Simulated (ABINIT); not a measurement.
**A worked fit of the energy against the cutoff, with one run withheld: ZrB₂ (P6mm, 3 atoms in the cell)**

```xyz
3
Lattice="1.5929 -2.7590 0.0000 1.5929 2.7590 0.0000 0.0000 0.0000 3.5476" Properties=species:S:1:pos:R:3 pbc="T T T"
Zr     0.0000     0.0000     0.0500
B      1.5929     0.9197     1.7738
B      1.5929    -0.9197     1.7738
```

Method of the run: PBE, norm-conserving pseudopotentials (PseudoDojo nc-sr-05 PBE standard) (plane waves; ABINIT).

Base settings: pseudos = [Zr.upf, B.upf]; ecut = 38 Ha; ixc = 11; occopt = 3; tsmear = 0.1 eV; ngkpt = 4 4 3; nshiftk = 1; shiftk = 0 0 0; potentials = PseudoDojo nc-sr-05 PBE standard; nband = 14.

The last step of the ladder, which sets the zero, is ecut = 91 Ha.

The starting cell has typed, rounded lattice constants, without a prior relaxation at this level. Its lattice was rescaled by up to half a per cent. One atom was moved a little off its site on purpose. Without a gap this mesh is coarse (it stands for a supercell whose shortest vector is 11 Å).

An empirical form for the window shown: the miss falls exponentially with the largest wave vector, which goes as √cutoff: ln(ΔF) = a + b·√cutoff.

```
ecut   √cutoff (√Ha)  F less the last step's (meV/atom)  ln of it
-----  -------------  ---------------------------------  --------
19 Ha          4.359                             328.22     5.794
21 Ha          4.583                                  ?         ?
23 Ha          4.796                              85.64     4.450
27 Ha          5.196                              20.16     3.004
30 Ha          5.477                               6.71     1.904
```

Task: Fit the line to the 4 rows given and predict the withheld one.

Result: Means: x̄ = 4.9570, ȳ = 3.7880. Σ(x − x̄)(y − ȳ) = -2.473 and Σ(x − x̄)² = 0.7110, so b = -3.478 and a = ȳ − b·x̄ = 21.028; ΔF halves for each 0.20 in √cutoff. The largest residual of the fitted rows is 0.10. At x = 4.583 the line gives 5.088, that is 162 meV/atom. The run gave 170.60 meV/atom, a miss of 8.60 meV/atom (5 %). The table is a window of a longer ladder. The rows were chosen because the form fits them, the withheld one included, so this shows the method and is no test of the form.

Left out of this page: 10 runs of the series outside the window shown, repeating another row's setting, or not comparable.
